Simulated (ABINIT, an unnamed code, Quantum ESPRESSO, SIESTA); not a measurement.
## One structure in several programs: TiN (Fm-3m, 2 atoms in the cell)

Self-consistent single point.

```xyz
2
Lattice="0.0000 2.1414 2.1414 2.1414 0.0000 2.1414 2.1414 2.1414 0.0000" Properties=species:S:1:pos:R:3 pbc="T T T"
Ti     0.0000     0.0000     0.0000
N      2.1414     2.1414     2.1414
```

Shared settings, as the unnamed code writes them: kpoints.mp_grid.grid = 3 3 3; scf.occupations.method = fermi_dirac; scf.occupations.width = 0.0037 Ry. Potentials and cutoffs stand in the table.

| code | model | pressure (GPa) | cutoff |
|---|---|---|---|
| ABINIT | PBE, norm-conserving pseudopotentials (PseudoDojo nc-sr-05 PBE standard) | -4.63 | 84 Ry |
| SIESTA | GGA PBE, numerical atomic orbitals DZP, PseudoDojo PBE standard norm-conserving potentials (rewritten from UPF to PSML) | -6.26 | grid 300 Ry |
| unnamed code | PBE, default PAW files | -5.03 | 30.9 Ry |
| Quantum ESPRESSO | PBE, SSSP 1.1.2 efficiency (PBE) pseudopotentials | -4.96 | 50 Ry |

Spin polarisation is off in all four programs, which suits rocksalt TiN, a nonmagnetic metal.

The spread over the programs that give each value: pressure within 1.63 GPa.

SIESTA uses small atom-centred bases, whose incompleteness enters pressures, forces and empty levels differently from a plane-wave cutoff. The unnamed code's pressure is given at a fixed set of plane waves, as the other plane-wave codes print theirs; with its correction for the finite basis it is -4.55 GPa (the shift of 0.48 GPa shows how far the cutoff is from converged). In the pressure, SIESTA (by 1.30) lies more than 1 GPa from the median of the plane-wave programs.

On the base mesh (17 17 17) the same programs gave: the unnamed code pressure -7.10 GPa; Quantum ESPRESSO pressure -7.02 GPa; ABINIT pressure -6.66 GPa; SIESTA pressure -8.31 GPa.

The values differ from the base mesh's, so the mesh still matters here: the table compares the programs at equal settings.

The starting cell comes from a database of computed structures (which also holds hypothetical and non-ambient phases and stackings), without a prior relaxation at this level. Its lattice was rescaled by a random factor within 2.5 % of one.

Left out of this page: GPAW and Elk (not drawn, or without a comparable value); FLEUR (failed or unconverged).

Keys are those of the unnamed code.
